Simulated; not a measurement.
MgS: response to strain

Take MgS in the rock salt structure (space group Fm-3m, No. 225; a = 5.2297 Å) as the base. Axes: x, y, z lie along the cube axes.

Strains are applied to the cell and any free atomic positions relax; under biaxial strain the out-of-plane vector relaxes too.

Calculations: PBE, no spin-orbit coupling.

Candidates:
(a) tensor shear ε_xz = +2.51 %
(b) tensor shear ε_yz = +3.88 %
(c) biaxial strain −1.39 %, plane normal [110], relaxed out of plane

Notes on the quantities. energy relative to the base: free energy F.

**Question.** Order them by energy relative to the base, lowest first.

**Answer.** (c) biaxial strain −1.39 %, plane normal [110], relaxed out of plane (+3.6 meV/atom), (a) tensor shear ε_xz = +2.51 % (+7.6 meV/atom), (b) tensor shear ε_yz = +3.88 % (+18 meV/atom)

Whether these cells are dynamically stable was not tested.
